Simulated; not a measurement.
Here is the system:

```xyz
2
Lattice="2.8047 0.0000 0.0000 0.0000 2.8047 0.0000 0.0000 0.0000 2.8047" Properties=species:S:1:pos:R:3 pbc="T T T"
P      0.0000     0.0000     0.0000
Co     1.4024     1.4024     1.4024
```

No spin polarisation.

All numbers come from Kohn–Sham DFT with the PBE functional, run with PAW and 420 eV plane waves, spin-orbit coupling left out, earlier PAW set. Settings: 17×17×17 k-points, 0.05 eV Fermi–Dirac smearing.

Task: What band gap does the calculation give?

Result: Zero.

Task: Predict the space group.

Result: Pm-3m (No. 221).

Stability against distortions was not tested. Starting moments died away, wholly or in part, for Fe → P; another magnetic solution may exist. The final runs are not spin-polarised. The cell was made from FeCo by this change: Fe → P; the result is a hypothetical phase, not in the database extracts checked.
